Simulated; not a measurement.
Step 3 of the relaxation of Mg on the Ga site + 1 H in beta Ga2O3, charge 0: positions (Å) and forces (eV/Å). Calculation: PBE, PAW (plane waves to 420 eV). 2×2×2 shifted k-points, no spin polarisation. The relaxation began from host sites, with small random moves. Other starts of this defect can end lower.

```
121
Lattice="12.4550 0.0000 0.0019 0.0000 9.2503 0.0000 -2.7845 0.0000 11.4200" Properties=species:S:1:pos:R:3:forces:R:3 pbc="T T T"
Mg     0.0253     0.0044     4.5439    0.1451    0.1087   -0.5904
Ga     1.5225     1.5061     1.8129    0.2624    0.1043    0.0016
Ga     3.2836    -0.0062     3.8975    0.0393    0.0581   -0.0289
Ga     4.8173     1.5504     1.1766    0.0434   -0.0369   -0.0384
Ga     6.2422     1.5379     4.5336    0.0042   -0.0425    0.0193
Ga     7.7605     0.0035     1.8062    0.0781   -0.0051    0.0823
Ga     9.5468     1.5707     3.9569   -0.1033   -0.1403   -0.1782
Ga    11.0347     0.0025     1.1996    0.2210    0.0107   -0.1409
O     -1.0328     1.5815     4.2688    0.0530    0.0499    0.0247
O      1.9114    -0.0038     0.5860    0.0487    0.0957   -0.1032
O      1.4326     0.0020     3.1574   -0.0269   -0.0300   -0.0059
O      3.4725     1.5737     2.4869   -0.0140   -0.0375    0.0162
O      2.9470     1.5324     5.0908   -0.0285    0.0432   -0.1417
O      5.8192     0.0048     1.4505   -0.0215    0.0048   -0.0052
O      5.2318    -0.0021     4.2404    0.0724    0.0285    0.0226
O      8.1151     1.5398     0.6288    0.0003    0.0141   -0.0396
O      7.6165     1.5389     3.2308   -0.0227    0.0399   -0.0451
O      9.6804    -0.0115     2.4922   -0.0680    0.0784    0.0541
O      9.1398     0.0038     5.0954    0.0050    0.0109   -0.0990
O     12.0617     1.5431     1.4496   -0.2587    0.0119    0.0294
Ga    -1.3732    -0.0022    10.2266    0.1719   -0.0015   -0.0043
Ga     0.0671     1.6881     7.5703   -0.2903   -0.0831    0.1178
Ga     1.9297    -0.0015     9.6566   -0.2005   -0.0024   -0.1000
Ga     3.4368     1.5480     6.8682    0.0184   -0.0222    0.1444
Ga     4.8556     1.5429    10.2559    0.0034   -0.0212    0.0187
Ga     6.3672    -0.0019     7.5169    0.0111    0.0228   -0.0418
Ga     8.1373     1.5436     9.6355    0.0171   -0.0580    0.0510
Ga     9.6299    -0.0052     6.8618    0.0536    0.0992    0.2747
O     -2.3621     1.5399     9.9441   -0.0704    0.0944   -0.0580
O      0.5958     0.0065     6.3818   -0.3343    0.0013    1.0705
O     -0.0086    -0.0009     8.8716   -0.2843   -0.0058    0.4890
O      2.0298     1.5368     8.1709    0.1577    0.0120    0.0036
O      1.5543     1.5389    10.7892    0.0333    0.0657    0.0142
O      4.4188    -0.0002     7.2032   -0.0395    0.0263   -0.0359
O      3.8575    -0.0019     9.9521   -0.0206   -0.0149   -0.0018
O      6.7080     1.5369     6.3385   -0.0130   -0.0133    0.0353
O      6.2173     1.5407     8.9418   -0.0155   -0.0070   -0.0006
O      8.2935    -0.0029     8.2084    0.0420    0.0018   -0.0823
O      7.8060     0.0002    10.8079   -0.0252   -0.0200   -0.0413
O     10.6331     1.5488     7.1809    0.0477   -0.0810   -0.0597
Ga    -0.0261     3.0891     4.5059   -0.0644   -0.0906    0.1911
Ga     1.5363     4.6216     1.8078    0.0394    0.0374    0.1255
Ga     3.2964     3.0786     3.9054    0.0168   -0.0486    0.1008
Ga     4.8255     4.6240     1.1890    0.0445    0.0021    0.0507
Ga     6.2354     4.6269     4.5418    0.0037   -0.0132   -0.0076
Ga     7.7703     3.0866     1.7974   -0.0056   -0.0306    0.0026
Ga     9.5106     4.6394     3.9137   -0.0226   -0.0416    0.0189
Ga    11.0513     3.0910     1.1898    0.0184   -0.0892   -0.0524
O     -1.0112     4.6376     4.2523    0.0120    0.0992    0.0163
O      1.8956     3.0788     0.6462   -0.0403   -0.0308   -0.0091
O      1.3741     3.0920     3.2451    0.0412   -0.0212   -0.1672
O      3.4623     4.6231     2.4968   -0.0102   -0.0041   -0.0153
O      2.9670     4.6135     5.0944   -0.0325    0.0361    0.0259
O      5.8322     3.0826     1.4544   -0.0559    0.0217   -0.0004
O      5.2429     3.0797     4.2518    0.0041    0.0240    0.0001
O      8.1042     4.6264     0.6136    0.0200   -0.0049    0.0472
O      7.5889     4.6276     3.2154    0.0140    0.0090   -0.0131
O      9.6733     3.1075     2.4790    0.0135   -0.0456    0.0803
O      9.1194     3.1098     5.0979    0.0321    0.0317    0.0916
O     12.0571     4.6302     1.4651   -0.0331    0.0520    0.0224
Ga    -1.3957     3.0875    10.2894   -0.0638   -0.0496    0.0675
Ga     0.1323     4.6198     7.4808    0.1043    0.0292    0.0880
Ga     1.9123     3.0923     9.6379    0.0664   -0.0542    0.0617
Ga     3.4331     4.6219     6.8854    0.0030   -0.0056    0.0004
Ga     4.8466     4.6232    10.2463   -0.0582    0.0163   -0.0207
Ga     6.3710     3.0796     7.5057    0.0214    0.0086    0.0119
Ga     8.1269     4.6281     9.6421   -0.0542   -0.0539   -0.0084
Ga     9.6346     3.0950     6.8806   -0.1180    0.0636   -0.0851
O     -2.3873     4.6234     9.9700    0.0512    0.0146   -0.0056
O      0.4793     3.1029     6.3304   -0.0502   -0.0193   -0.1013
O     -0.0233     3.1130     8.9675   -0.0464   -0.0392   -0.0994
O      2.0603     4.6257     8.2037   -0.0423   -0.0205   -0.0022
O      1.5606     4.6214    10.8123   -0.0129   -0.0071   -0.0743
O      4.4250     3.0815     7.1996   -0.0056   -0.0002   -0.0206
O      3.8452     3.0773     9.9486    0.0231    0.0247    0.0137
O      6.7081     4.6236     6.3417   -0.0040    0.0019    0.0089
O      6.2117     4.6219     8.9389    0.0269    0.0179    0.0113
O      8.2898     3.0828     8.2087   -0.0184    0.0119   -0.0116
O      7.7959     3.0775    10.8073   -0.0030    0.0642   -0.0045
O     10.6451     4.6303     7.1932   -0.0100   -0.0171   -0.0238
Ga    -0.0161     6.1944     4.5188   -0.1043   -0.1894   -0.0548
Ga     1.5580     7.7483     1.7992   -0.0322   -0.1429    0.0745
Ga     3.2844     6.1579     3.9187    0.1048    0.0638    0.0356
Ga     4.8291     7.7055     1.1723   -0.0101    0.0152   -0.0370
Ga     6.2392     7.7087     4.5358    0.0091    0.0124   -0.0302
Ga     7.7680     6.1645     1.7955   -0.0269    0.0331    0.0036
Ga     9.5452     7.7106     3.9130    0.0011   -0.0320    0.1029
Ga    11.0640     6.1852     1.1901   -0.1225   -0.2302   -0.0781
O     -1.0324     7.6876     4.2903   -0.0850   -0.0753   -0.0474
O      1.9016     6.1720     0.6456   -0.0448   -0.0242   -0.0263
O      1.3832     6.1533     3.2445   -0.0459    0.0786   -0.0908
O      3.4778     7.6906     2.4829    0.0217   -0.0418    0.0331
O      2.9507     7.7103     5.0922   -0.0530   -0.0480   -0.0693
O      5.8272     6.1663     1.4576   -0.0164   -0.0116   -0.0061
O      5.2336     6.1683     4.2529    0.0409   -0.0225    0.0054
O      8.1012     7.7118     0.6292    0.0329   -0.0205   -0.0381
O      7.6107     7.7111     3.2288   -0.0864   -0.0135   -0.0565
O      9.6747     6.1548     2.4799    0.0549    0.0539   -0.0163
O      9.1150     6.1607     5.0920    0.0424    0.0485   -0.0062
O     12.0628     7.7135     1.4596    0.0000    0.1485    0.0563
Ga    -1.3935     6.1582    10.2897   -0.0546    0.0170    0.0357
Ga     0.0663     7.5534     7.5707   -0.3237   -0.0022    0.1921
Ga     1.9119     6.1453     9.6374    0.0645    0.1053    0.0670
Ga     3.4477     7.6996     6.8743   -0.0489   -0.0096    0.0640
Ga     4.8591     7.7020    10.2543   -0.0357    0.0599    0.0114
Ga     6.3795     6.1670     7.5072   -0.0535   -0.0186    0.0011
Ga     8.1446     7.7084     9.6341   -0.0603    0.0349    0.0375
Ga     9.6365     6.1634     6.8641   -0.1283   -0.0605    0.0408
O     -2.3609     7.7034     9.9412   -0.0545   -0.0625   -0.0112
O      0.4864     6.1444     6.3285   -0.0319    0.0454    0.0397
O     -0.0240     6.1277     8.9628   -0.0315    0.0634   -0.0533
O      2.0250     7.7154     8.1621    0.1853    0.0065    0.0142
O      1.5555     7.7054    10.7847    0.0449   -0.0652    0.0395
O      4.4262     6.1610     7.1984    0.0257    0.0084   -0.0085
O      3.8447     6.1709     9.9470    0.0272   -0.0582    0.0098
O      6.7000     7.7106     6.3394    0.0188    0.0086    0.0339
O      6.2162     7.7083     8.9397    0.0170   -0.0069    0.0120
O      8.2916     6.1676     8.2042    0.0187   -0.0073   -0.0337
O      7.7910     6.1700    10.8059    0.0358    0.0391    0.0541
O     10.6377     7.7058     7.1991    0.0012   -0.0232   -0.1314
H      1.0655    -0.0275     7.2477    1.2039    0.0840   -1.1042
```

The cell's energy here lies 1.07 eV above the relaxed end, reached after 16 steps.
